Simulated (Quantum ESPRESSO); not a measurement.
**Equation of state of rutile-structure SnO2 (space group 136): energy against volume (Quantum ESPRESSO, LDA)**

```
SnO2
1.0
    4.55565     0.00000     0.00000
    0.00000     4.55565     0.00000
    0.00000     0.00000     3.06593
Sn O
2 4
Direct
  0.00000   0.00000   0.00000
  0.50000   0.50000   0.50000
  0.30700   0.30700   0.00000
  0.80700   0.19300   0.50000
  0.19300   0.80700   0.50000
  0.69300   0.69300   0.00000
```

Method: LDA (PZ), GBRV 1.5 ultrasoft (LDA) pseudopotentials (plane waves; Quantum ESPRESSO 7.5). Settings: ecutwfc = 52 Ry; ecutrho = 260 Ry; occupations = smearing; smearing = fd; degauss = 0.000734986 Ry; potentials = {Sn: sn_lda_v1.4.uspp.F.UPF, O: o_lda_v1.2.uspp.F.UPF}; K_POINTS = automatic 7 7 10 0 0 0; conv_thr = 1e-10 Ry. The cell above is the first row's. The rows scale it uniformly. In all rows fractional positions and the k mesh are held. E is the free energy at the stated smearing, counted from the lowest row.

| V (Å^3/atom) | E (meV/atom) |
|---|---|
| 10.605 | ? |
| 10.836 | 80.39 |
| 11.066 | 47.94 |
| 11.297 | 24.59 |
| 11.527 | 9.33 |
| 11.758 | 1.38 |
| 11.988 | 0.00 |
| 12.219 | 4.29 |
| 12.449 | 13.91 |

Q: Fit E against V with the third-order Birch-Murnaghan form, a cubic in V^(-2/3), and predict the withheld value at V = 10.605.

A: With u = V^(-2/3) - 0.195, the rows have u = 0.009215, 0.006375, 0.003621, 0.000970, -0.001605, -0.004087, -0.006501, -0.008830. Least squares gives E = 5.576 + 3410.55·u + 501703·u² + 991527·u³. Residuals (row less fit): 0.007, -0.025, 0.039, -0.027, -0.010, 0.050, -0.045, 0.015; standard error 0.044 (degrees of freedom: 4). Its minimum lies at u = -0.003434, so V0 = (0.191566)^(-3/2) = 11.93. There d²E/du² = 983000 and d³E/du³ = 5949000, so B0 = (4/9) × 11.93^(-7/3) × 983000 × 0.160218 = 215 GPa (the last factor turns the table's units into GPa), and B0' = 4 + (2/3) × 0.191566 × (5949000)/983000 = 4.8. The program's pressures in the fitted runs (not shown) pass through zero at V = 11.83, 0.82 % from this V0. At the withheld row, u = 0.012170, so E = 5.576 + 3410.55 × 0.012170 + 501703 × 0.012170² + 991527 × 0.012170³ = 123.176 meV/atom. The calculation gives 123.02 meV/atom, 0.156 meV/atom below the prediction (0.1 % of the range of E in the table). The row lies outside the fitted rows, so this is an extrapolation. From the scatter of the fitted rows alone, a prediction at this place has a standard error of 0.131 meV/atom, so the miss is 1.2 times that.

Carrying the step between the two nearest rows on in a straight line would have given 112.98, off by 10.04; series whose last step already gives the withheld value aren't shown. The scan was laid around a cell of about the measured size, scaled by a guess for this functional; axis ratios and inner coordinates come from that cell. The runs keep the symmetry of the cell, so they don't test it for distortions. The shape of the cell and the inner coordinates aren't relaxed, so V0 and B0 belong to this uniform scaling; a relaxed crystal lies no higher in energy and is usually softer (forces reach 0.70 eV/Å in these rows). Cutoffs and mesh are single choices, not tested for convergence of this quantity. Series with a scatter that would blur these digits, or in which a gap closes, are not shown. Nor are scans whose minimum lies at an end fitted in this form.
